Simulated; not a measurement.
The starting structures come from a database of crystals and need not be the phases stable at ambient conditions.

 Where the default PAW files enter, the runs use the earlier of the program's two default sets.

Data:

```yaml
crystal:
  lattice:
    - [3.65429, 0.00000, 0.00000]
    - [-1.82714, 3.16470, 0.00000]
    - [1.82714, -1.05490, 2.98371]
  atoms:
    - { symbol: Be, position: [0.00000, 0.00000, 0.00000] }
    - { symbol: Se, position: [0.25000, 0.75000, 0.25000] }
```

Space group of this cell: F-43m, zinc blende. The cell is taken as given; by PBEsol its mean pressure is -1.7 GPa.

Computed with PBEsol (plane waves, PAW).

The current runs along the normal of the first two printed vectors; no spin-orbit coupling. Scaled by the factor s: the length along the current (ions clamped). Meshes 10×10×10 and 12×12 across the current in all rows.

```tsv
s	mean pressure (GPa)	slowest mid-gap decay constant κ (1/Å)
0.97	0.7	?
1.00	-1.7	0.184
1.03	-3.7	0.176
```

Q: Take the slope of the slowest mid-gap decay constant κ against ln s from the two given rows, extrapolate to s = 0.97, and say what the run there gives.

A: Slope = (0.176 − 0.184) / ln 1.03 = -0.271 1/Å. The line gives 0.184 + (-0.271) × ln 0.97 = 0.192 1/Å. The run gives 0.194 1/Å, 0.002 1/Å over the line, 21 % of the predicted step.
